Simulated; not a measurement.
**The (21-30) surface of bulk hexagonal BN (AA') in its 1x1 cell (cut with top plane B + N, bottom plane B + N), outermost plane spacing 0.27 Å in the ideal cut**

These are PBE with D3(BJ) dispersion (plane waves to 420 eV, PAW) values and carry that method's errors.

Model: 60-atom slab, B30N30, 11.8 Å thick at the start, 4x4x1 mesh, Fermi-Dirac 0.025 eV, dipole correction, all atoms relaxed; start symmetry kept, larger cells not searched; no spin, no spin-orbit, no U.

The surface energy (mean of both faces) is 4.63 J/m^2. The surface energy before relaxation comes out as 5.77 J/m² and the ionisation potential (bulk valence edge below the top vacuum level) is 7.54 eV. The electron affinity (the ionisation potential less the bulk band gap) is 3.31 eV and the gap of the slab on its k-mesh comes out as 0.64 eV. The highest filled level below the top vacuum level is 5.94 eV. The energy released by relaxation is 6.25 eV and the cost is very roughly 21 core-minutes.
